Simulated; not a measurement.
Start from BaSnO3 in the cubic perovskite structure (space group Pm-3m, No. 221; a = 4.122 Å).

Levels (PAW): PBEsol (420 eV, without spin-orbit coupling); r2SCAN (500 eV, no spin-orbit coupling); HSE06 (420 eV, no spin-orbit coupling).

One geometry, relaxed with PBEsol, under each level:

```csv
level,band gap,lowest conduction level above the VBM at special points,pressure
PBEsol,0.86 eV,Γ 0.86 eV; X 4.92 eV; R 5.18 eV; M 6.72 eV,0.00 GPa
r2SCAN,1.65 eV,Γ 1.65 eV; X 5.69 eV; R 6.00 eV; M 7.52 eV,1.10 GPa
HSE06,[?],[?],–
```

**Question.** Give the withheld HSE06 results.

**Answer.** 
- HSE06, band gap: 2.60 eV
- HSE06, lowest conduction level above the VBM at special points: Γ 2.60 eV; X 6.86 eV; R 6.96 eV

Single points use the geometry relaxed with PBEsol. Their cutoffs differ, which shifts pressures a little. The hybrid gap comes from the SCF mesh plus the semilocal run's edge points and a few special points and is an upper bound. Stability against distortions was not tested.
